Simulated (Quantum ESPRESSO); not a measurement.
**A self-consistent single point of W₂C (P-3m1, 3 atoms in the cell) with Quantum ESPRESSO**

Level of theory: PBE, PseudoDojo standard norm-conserving (PBE) pseudopotentials (plane waves; Quantum ESPRESSO).

Input as run:

```fortran
&control
 calculation = 'scf'
 prefix = 'W2C'
 outdir = './out'
 pseudo_dir = './'
 verbosity = 'high'
 tprnfor = .true.
 tstress = .true.
/
&system
 ibrav = 0
 nat = 3
 ntyp = 2
 ecutwfc = 85
 occupations = 'smearing'
 smearing = 'gaussian'
 degauss = 0.0073499
/
&electrons
 conv_thr = 1.0d-9
 mixing_beta = 0.4
/
ATOMIC_SPECIES
W    183.8400  W.upf
C     12.0110  C.upf
ATOMIC_POSITIONS bohr
W     0.0000000000    3.3840287875    6.6662296472
W     2.9306548971    1.6920143938    2.2657838685
C     0.0000000000    0.0000000000    0.0000000000
K_POINTS automatic
10 10 6  0 0 0
CELL_PARAMETERS angstrom
   3.1016715692     0.0000000000     0.0000000000
  -1.5508357846     2.6861263731     0.0000000000
   0.0000000000     0.0000000000     4.7266180000
```

Output (repeated stretches shortened):

```
     Message from routine setup:
     using ibrav=0 with symmetry is DISCOURAGED, use correct ibrav instead
     G-vector sticks info
     --------------------
     sticks:   dense  smooth     PW     G-vecs:    dense   smooth      PW
     Sum         805     805    241                28133    28133    4433

     bravais-lattice index     =            0
     lattice parameter (alat)  =       5.8613  a.u.
     unit-cell volume          =     265.7476 (a.u.)^3
     number of atoms/cell      =            3
     number of atomic types    =            2
     number of electrons       =        32.00
     number of Kohn-Sham states=           20
     kinetic-energy cutoff     =      85.0000  Ry
     charge density cutoff     =     340.0000  Ry
     scf convergence threshold =      1.0E-09
     mixing beta               =       0.4000
     number of iterations used =            8  plain     mixing
     Exchange-correlation= PBE
                           (   1   4   3   4   0   0   0)

     crystal axes: (cart. coord. in units of alat)
               a(1) = (   1.000000   0.000000   0.000000 )
               a(2) = (  -0.500000   0.866025   0.000000 )
               a(3) = (   0.000000   0.000000   1.523894 )

     reciprocal axes: (cart. coord. in units 2 pi/alat)
               b(1) = (  1.000000  0.577350 -0.000000 )
               b(2) = (  0.000000  1.154701  0.000000 )
               b(3) = (  0.000000 -0.000000  0.656214 )

     ./W.upf
     Pseudo is Norm-conserving + core correction, Zval = 14.0
     Using radial grid of 1396 points,  8 beta functions with:

     ./C.upf
     Pseudo is Norm-conserving + core correction, Zval =  4.0
     Using radial grid of 1248 points,  4 beta functions with:

     atomic species   valence    mass     pseudopotential
     W                14.00   183.84000     W ( 1.00)
     C                 4.00    12.01100     C ( 1.00)

     12 Sym. Ops., with inversion, found

   Cartesian axes

     site n.     atom                  positions (alat units)
         1        W      tau(   1) = (   0.0000000   0.5773503   1.1373276  )
         2        W      tau(   2) = (   0.5000000   0.2886751   0.3865661  )
         3        C      tau(   3) = (   0.0000000   0.0000000   0.0000000  )

   Crystallographic axes

     site n.     atom                  positions (cryst. coord.)
         1        W      tau(   1) = (  0.3333333  0.6666667  0.7463300  )
         2        W      tau(   2) = (  0.6666667  0.3333333  0.2536700  )
         3        C      tau(   3) = (  0.0000000  0.0000000  0.0000000  )

     number of k points=    72  Gaussian smearing, width (Ry)=  0.0073
                       cart. coord. in units 2pi/alat
        k(    1) = (   0.0000000   0.0000000   0.0000000), wk =   0.0033333
        k(    2) = (   0.0000000   0.0000000   0.1093690), wk =   0.0066667
        k(    3) = (   0.0000000   0.0000000   0.2187379), wk =   0.0066667
   [... 69 lines left out ...]

     Dense  grid:    28133 G-vectors     FFT dimensions: (  36,  36,  54)

     Initial potential from superposition of free atoms

     starting charge      31.9989, renormalised to      32.0000

     Self-consistent Calculation

     iteration #  1     ecut=    85.00 Ry     beta= 0.40
     Davidson diagonalization with overlap

---- Real-time Memory Report at c_bands before calling an iterative solver
           138 MiB given to the printing process from OS
           100 MiB allocation reported by mallinfo(arena+hblkhd)
------------------
     ethr =  1.00E-02,  avg # of iterations =  2.1

     total energy              =    -315.26404780 Ry
     estimated scf accuracy    <       0.55335542 Ry

     iteration #  2     ecut=    85.00 Ry     beta= 0.40
     Davidson diagonalization with overlap

---- Real-time Memory Report at c_bands before calling an iterative solver
           147 MiB given to the printing process from OS
           111 MiB allocation reported by mallinfo(arena+hblkhd)
------------------
     ethr =  1.73E-03,  avg # of iterations =  4.2

     total energy              =    -315.42237948 Ry
     estimated scf accuracy    <       0.13625167 Ry

     iteration #  3     ecut=    85.00 Ry     beta= 0.40
     Davidson diagonalization with overlap

---- Real-time Memory Report at c_bands before calling an iterative solver
           148 MiB given to the printing process from OS
           112 MiB allocation reported by mallinfo(arena+hblkhd)
------------------
     ethr =  4.26E-04,  avg # of iterations =  2.4

     total energy              =    -315.44255909 Ry
     estimated scf accuracy    <       0.00738323 Ry

   [... 8 blocks of this kind left out ...]

     iteration # 12     ecut=    85.00 Ry     beta= 0.40
     Davidson diagonalization with overlap

---- Real-time Memory Report at c_bands before calling an iterative solver
           154 MiB given to the printing process from OS
           118 MiB allocation reported by mallinfo(arena+hblkhd)
------------------
     ethr =  3.58E-12,  avg # of iterations =  5.6

     total energy              =    -315.44534815 Ry
     estimated scf accuracy    <          3.9E-09 Ry

     iteration # 13     ecut=    85.00 Ry     beta= 0.40
     Davidson diagonalization with overlap

---- Real-time Memory Report at c_bands before calling an iterative solver
           154 MiB given to the printing process from OS
           118 MiB allocation reported by mallinfo(arena+hblkhd)
------------------
     ethr =  3.58E-12,  avg # of iterations =  4.6

     End of self-consistent calculation

          k = 0.0000 0.0000 0.0000 (  3537 PWs)   bands (ev):

   -54.3201 -54.2550 -18.9091 -18.3792 -18.3792 -18.2576 -18.2576 -18.1171
     6.1507  12.3866  15.3085  15.3085  16.5558  19.1499  19.2619  19.2619
    19.5281  19.5281  21.0863  21.0863

     occupation numbers
     1.0000   1.0000   1.0000   1.0000   1.0000   1.0000   1.0000   1.0000
     1.0000   1.0000   1.0000   1.0000   1.0000   1.0000   1.0000   1.0000
     1.0000   1.0000   0.0000   0.0000

          k = 0.0000 0.0000 0.1094 (  3530 PWs)   bands (ev):

   -54.3158 -54.2594 -18.8588 -18.3712 -18.3712 -18.2657 -18.2657 -18.1731
     6.2703  12.2037  15.2214  15.2214  16.6696  18.8527  18.9754  18.9754
    19.8519  19.8519  21.5193  21.5193

     occupation numbers
     1.0000   1.0000   1.0000   1.0000   1.0000   1.0000   1.0000   1.0000
     1.0000   1.0000   1.0000   1.0000   1.0000   1.0000   1.0000   1.0000
     1.0000   1.0000   0.0000   0.0000

   [... 70 blocks of this kind left out ...]

     the Fermi energy is    20.5250 ev

!    total energy              =    -315.44534815 Ry
     estimated scf accuracy    <          8.2E-12 Ry
     smearing contrib. (-TS)   =      -0.00099397 Ry
     internal energy E=F+TS    =    -315.44435418 Ry

     The total energy is F=E-TS. E is the sum of the following terms:
     one-electron contribution =     -37.90446099 Ry
     hartree contribution      =      36.86303106 Ry
     xc contribution           =     -70.48448531 Ry
     ewald contribution        =    -243.91843894 Ry

     convergence has been achieved in  13 iterations

     Forces acting on atoms (cartesian axes, Ry/au):

     atom    1 type  1   force =     0.00000000   -0.00000000    0.00811260
     atom    2 type  1   force =    -0.00000000    0.00000000   -0.00811260
     atom    3 type  2   force =    -0.00000000    0.00000000    0.00000000

     Total force =     0.011473     Total SCF correction =     0.000017

          total   stress  (Ry/bohr**3)                   (kbar)     P=     -110.80
  -0.00076438   0.00000000   0.00000000         -112.44        0.00        0.00
   0.00000000  -0.00076438   0.00000000            0.00     -112.44        0.00
   0.00000000   0.00000000  -0.00073082            0.00        0.00     -107.51

   JOB DONE.
```

The run converged in 13 iterations.

The starting cell comes from a database of computed structures (which also holds hypothetical and non-ambient phases and stackings), without a prior relaxation at this level. Its lattice was rescaled by a random factor within 2.5 % of one. Spin polarisation is off. With a pressure of about -11 GPa the cell is away from its equilibrium volume at this level.

Cost on one core of a shared machine: roughly 2 min.
